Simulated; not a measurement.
Partial pair distribution functions of a relaxed model of amorphous Zr$_{40}$O$_{80}$, broadened by 0.06 Å; density 5.53 g/cm³. All values below come from PBE, scalar-relativistic without spin-orbit coupling (plane waves to 420 eV, PAW).

Preparation: random packing, a CHGNet melt and quench, and a DFT relaxation. O atoms were pushed apart under 1.9 Å during the dynamics, to hinder bonds among them. The hot cell started wider than the set density and was brought back towards it in steps. It is the lowest in DFT energy of 4 quenches. It is a model cell: composition and starting density were chosen by hand, and all elements were melted together. No dispersion term was used. Its density started from a set value of 5.53 and ended at 5.53 g/cm³. Cooling (nominally 120 K/ps over its main leg) ran many orders faster than in experiment, which tends to leave more defects and strain. One small periodic cell is one sample of the glass; other quenches scatter about these values. The volume was held where the preparation left it and the shape relaxed, at a PBE pressure of -3.9 GPa (tension). Stress components on the final sampling reach 3.9 GPa.

```json
[
 {"r (Å)": "1.80", "g Zr-O": "0.01", "g Zr-Zr": "0.00", "g O-O": "0.00"},
 {"r (Å)": "1.90", "g Zr-O": "0.33", "g Zr-Zr": "0.00", "g O-O": "0.00"},
 {"r (Å)": "2.00", "g Zr-O": "2.81", "g Zr-Zr": "0.00", "g O-O": "0.00"},
 {"r (Å)": "2.10", "g Zr-O": "6.42", "g Zr-Zr": "0.00", "g O-O": "0.00"},
 {"r (Å)": "2.20", "g Zr-O": "6.15", "g Zr-Zr": "0.00", "g O-O": "0.00"},
 {"r (Å)": "2.30", "g Zr-O": "2.87", "g Zr-Zr": "0.00", "g O-O": "0.04"},
 {"r (Å)": "2.40", "g Zr-O": "1.11", "g Zr-Zr": "0.00", "g O-O": "0.25"},
 {"r (Å)": "2.50", "g Zr-O": "0.66", "g Zr-Zr": "0.00", "g O-O": "1.33"},
 {"r (Å)": "2.60", "g Zr-O": "0.28", "g Zr-Zr": "0.00", "g O-O": "2.54"},
 {"r (Å)": "2.70", "g Zr-O": "0.28", "g Zr-Zr": "0.00", "g O-O": "3.00"},
 {"r (Å)": "2.80", "g Zr-O": "0.23", "g Zr-Zr": "0.00", "g O-O": "2.64"},
 {"r (Å)": "2.90", "g Zr-O": "0.07", "g Zr-Zr": "0.00", "g O-O": "2.03"},
 {"r (Å)": "3.00", "g Zr-O": "0.09", "g Zr-Zr": "0.03", "g O-O": "1.55"},
 {"r (Å)": "3.10", "g Zr-O": "0.20", "g Zr-Zr": "0.28", "g O-O": "1.28"},
 {"r (Å)": "3.20", "g Zr-O": "0.28", "g Zr-Zr": "1.06", "g O-O": "1.07"},
 {"r (Å)": "3.30", "g Zr-O": "0.33", "g Zr-Zr": "2.16", "g O-O": "0.90"},
 {"r (Å)": "3.40", "g Zr-O": "0.49", "g Zr-Zr": "3.19", "g O-O": "0.79"},
 {"r (Å)": "3.50", "g Zr-O": "0.64", "g Zr-Zr": "3.05", "g O-O": "0.87"},
 {"r (Å)": "3.60", "g Zr-O": "0.62", "g Zr-Zr": "2.35", "g O-O": "0.77"},
 {"r (Å)": "3.70", "g Zr-O": "0.77", "g Zr-Zr": "2.30", "g O-O": "0.54"},
 {"r (Å)": "3.80", "g Zr-O": "1.00", "g Zr-Zr": "2.37", "g O-O": "0.60"},
 {"r (Å)": "3.90", "g Zr-O": "1.15", "g Zr-Zr": "2.32", "g O-O": "0.84"},
 {"r (Å)": "4.00", "g Zr-O": "1.16", "g Zr-Zr": "2.01", "g O-O": "0.93"},
 {"r (Å)": "4.10", "g Zr-O": "1.11", "g Zr-Zr": "1.58", "g O-O": "1.07"},
 {"r (Å)": "4.20", "g Zr-O": "1.18", "g Zr-Zr": "0.86", "g O-O": "1.30"},
 {"r (Å)": "4.30", "g Zr-O": "1.19", "g Zr-Zr": "0.61", "g O-O": "1.01"},
 {"r (Å)": "4.40", "g Zr-O": "1.30", "g Zr-Zr": "0.40", "g O-O": "0.68"},
 {"r (Å)": "4.50", "g Zr-O": "1.42", "g Zr-Zr": "0.44", "g O-O": "0.73"},
 {"r (Å)": "4.60", "g Zr-O": "1.51", "g Zr-Zr": "0.37", "g O-O": "0.71"},
 {"r (Å)": "4.70", "g Zr-O": "1.56", "g Zr-Zr": "0.37", "g O-O": "0.70"},
 {"r (Å)": "4.80", "g Zr-O": "1.38", "g Zr-Zr": "0.48", "g O-O": "0.73"},
 {"r (Å)": "4.90", "g Zr-O": "1.16", "g Zr-Zr": "0.35", "g O-O": "0.85"},
 {"r (Å)": "5.00", "g Zr-O": "0.97", "g Zr-Zr": "0.36", "g O-O": "1.01"},
 {"r (Å)": "5.10", "g Zr-O": "0.87", "g Zr-Zr": "0.36", "g O-O": "1.21"},
 {"r (Å)": "5.20", "g Zr-O": "0.89", "g Zr-Zr": "0.42", "g O-O": "1.20"},
 {"r (Å)": "5.30", "g Zr-O": "0.89", "g Zr-Zr": "0.63", "g O-O": "1.20"},
 {"r (Å)": "5.40", "g Zr-O": "0.99", "g Zr-Zr": "0.75", "g O-O": "1.16"},
 {"r (Å)": "5.50", "g Zr-O": "0.87", "g Zr-Zr": "0.69", "g O-O": "1.16"},
 {"r (Å)": "5.60", "g Zr-O": "0.99", "g Zr-Zr": "0.86", "g O-O": "1.21"}
]
```

Within 2.88 Å each Zr has 6.95 O neighbours on average.
